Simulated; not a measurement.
```xyz
20
Lattice="2.5893 -4.4848 0.0000 2.5650 1.4809 4.6343 -5.1950 -2.9993 4.6825" Properties=species:S:1:pos:R:3 pbc="T T T"
Li    -2.4673    -1.4184     5.2846
Zn     2.4552    -1.6400     5.6170
Zn    -0.1805    -0.0365     3.2999
Li     0.1151    -2.9295     7.6017
Nb     0.0354     0.0340    -0.0061
Ti    -0.0741    -3.0584     4.6811
Ti    -2.6735    -1.5178     2.3640
Nb     2.6243    -1.4883     2.3110
O     -0.5910    -4.5295     3.7820
O      1.8282    -0.0127     3.6939
O     -1.0116    -1.7212     3.7957
O     -1.0387    -4.6585     8.4085
O     -3.5654    -2.8037     3.7631
O      1.6685    -2.7514     3.8238
O      0.9483    -4.2338     6.0992
O      0.9153    -1.3932     1.3768
O      0.5807    -1.5174     6.1129
O     -1.9523    -6.0379     6.0913
O      1.0529    -4.6470     1.5067
O     -1.6336    -3.1879     6.0802
```

Levels used, each named beside its values: PBE (plane waves to 420 eV, PAW); HSE06 (plane waves to 420 eV, PAW). Geometries and values that name no level are of the first. Spin–orbit coupling is left out; the runs are not spin-polarised; PBE gaps are too small against experiment. Its k-point mesh 4×4×3, Fermi–Dirac width 0.01 eV. HSE06 ran on meshes of its own (3×3×2); its edges and gaps are taken over the mesh and over extra points off it, mostly where PBE has its edges.

Problem. Give the composition and order of this alloy cell, and its volume, bond lengths and gap.

Solution. A 20-atom cell of (Li,Zn)(Nb,Ti)O3 started in the LiNbO3 type structure, site fractions Li 0.500, Zn 0.500, Nb 0.500, Ti 0.500, short-range order +0.33 in the first shell of the mixed sites (0 is random, a negative value favours unlike neighbours), space group Pc at the end.
```
Item                                                                                                                                                                                                                      Result
----------------------------------------------  --------------------------------------------------------------------------------------------------------------------------------------------------------------------------------
volume per atom                                                                                                                                                                                                         10.79 Å³
Li–O bonds                                                                                                                                                                          2.161 Å on average, from 2.033 to 2.332 (12)
Nb–O bonds                                                                                                                                                                          2.025 Å on average, from 1.844 to 2.190 (12)
O–Ti bonds                                                                                                                                                                          2.005 Å on average, from 1.800 to 2.203 (12)
Li–Ti bonds                                                                                                                                                                          3.008 Å on average, from 2.915 to 3.226 (8)
check of the structure type                     not passed: over a tenth of the atoms count other neighbours than the ideal type within 1.2 times their shortest bond (scaled by covalent radii), so no mixing enthalpy is given
PBE gap over the mesh and listed points off it                                                                                                                                                                           2.63 eV
HSE06 gap (3×3×2 mesh)                                                                                                                                                                                                   4.08 eV
```
